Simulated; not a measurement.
## Defect calculation: C interstitial started as a split pair with C in 3C silicon carbide

Calculation: PBE, PAW (plane waves to 420 eV). A 2×2×2 supercell of 64 sites was used; the energies come from a 2×2×2 shifted sampling of its zone. Site at the start: split with C. Finite-size correction: monopole term and site-potential alignment. Dielectric constants: PBE linear response of the host. Host gap at this level: 1.37 eV. Finite-size and sampling errors can reach tenths of an eV here. PBE underestimates the host's gap, which shifts levels and can delocalise carriers. Spin–orbit coupling is left out. Each state is the lowest found from its start. The neutral defect was run only without spin polarisation: a triplet wasn't tried and may lie lower, which would lower its formation energy and ε(+1/0).

Formation energies E_f are given with the Fermi level at the valence-band maximum. Chemical conditions: C-rich (Δμ(C) = 0.00 eV; only phases computed here count, gases as isolated molecules at 0 K); Si-rich (Δμ(C) = -0.41 eV; only phases computed here count, gases as isolated molecules at 0 K). Reference phases: C: graphite.

The name describes the start; the neighbours show where the added atom ended.

```tsv
charge	moment (μB)	largest move off a lattice site (Å)	neighbours of the added atom at the end (Å)	image correction with alignment (eV)	E_f, C-rich (eV)	E_f, Si-rich (eV)
+2	not spin-polarised	0.31	C 1.27, Si 1.88, Si 1.88, Si 2.63, Si 2.63	1.05	4.55	4.96
+1	1.0	0.28	C 1.32, Si 1.83, Si 1.83, Si 2.61, Si 2.61	0.34	5.25	5.65
0	not spin-polarised	0.46	C 1.37, Si 1.87, Si 1.87, Si 1.90	0.00	6.48	6.88
−1†	1.0	0.26	C 1.37, Si 1.79, Si 1.79, Si 2.61, Si 2.61	0.01	–	–
−2*	not spin-polarised	0.28	C 1.45, Si 1.73, Si 1.91, Si 1.91, C 2.53	–	–	–
```

* At this level the carrier isn't localised at the defect: at charge −2 electrons occupy the conduction band. Such a state is shallow or no state of the defect, and this cell gives it no level.

† Not settled in this cell, so no level is given: charge −1: a level filled in part, level within 0.1 eV of a band edge or past it.

No other site or start that was run ended lower by more than 0.1 eV.

Transition levels above the valence-band maximum: ε(+2/+1) = 0.70 eV; ε(+1/0) = 1.23 eV. With a charge missing or unsettled, these needn't be thermodynamic levels.

Flagged in the runs: a doubtful potential alignment, a strain field that reaches the edge of the cell.
